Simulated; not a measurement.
**A computed series for PtSe2: response to strain**

The parent structure is PtSe$_{2}$ in the CdI2 type structure (space group P-3m1, No. 164; a = 3.739 Å, c = 4.635 Å; layered; relaxed with 0.1 eV smearing). Axes: x lies along a and z along c of the hexagonal cell.

Strains are applied to the cell and any free atomic positions relax; under biaxial strain the out-of-plane vector relaxes too.

Calculations: PBEsol-D3(BJ), no SOC.

Notes on the quantities. in-plane stress: mean in-plane stress (compression positive).

| change | in-plane stress | shortest interatomic distance | out-of-plane strain |
|---|---|---|---|
| base | – | 2.500 Å | – |
| biaxial strain −3.00 %, plane normal [001], relaxed out of plane | +6.6 GPa | 2.480 Å | [?] |
| biaxial strain −2.00 %, plane normal [001], relaxed out of plane | [?] | 2.486 Å | +2.66 % |
| biaxial strain −1.00 %, plane normal [001], relaxed out of plane | +2.2 GPa | 2.492 Å | +1.30 % |
| biaxial strain −0.50 %, plane normal [001], relaxed out of plane | +1.1 GPa | 2.496 Å | +0.64 % |
| biaxial strain +0.50 %, plane normal [001], relaxed out of plane | -1.1 GPa | 2.504 Å | -0.63 % |
| biaxial strain +1.00 %, plane normal [001], relaxed out of plane | -2.1 GPa | 2.508 Å | -1.25 % |
| biaxial strain +1.50 %, plane normal [001], relaxed out of plane | -3.2 GPa | 2.512 Å | -1.86 % |
| biaxial strain +2.00 %, plane normal [001], relaxed out of plane | -4.2 GPa | 2.516 Å | -2.46 % |
| biaxial strain +2.50 %, plane normal [001], relaxed out of plane | -5.2 GPa | 2.521 Å | -3.06 % |

**Question.** Complete the table.

**Answer.** 
- biaxial strain −3.00 %, plane normal [001], relaxed out of plane, out-of-plane strain: +4.10 %
- biaxial strain −2.00 %, plane normal [001], relaxed out of plane, in-plane stress: +4.4 GPa

Whether these cells are dynamically stable was not tested. The final runs are not spin-polarised.
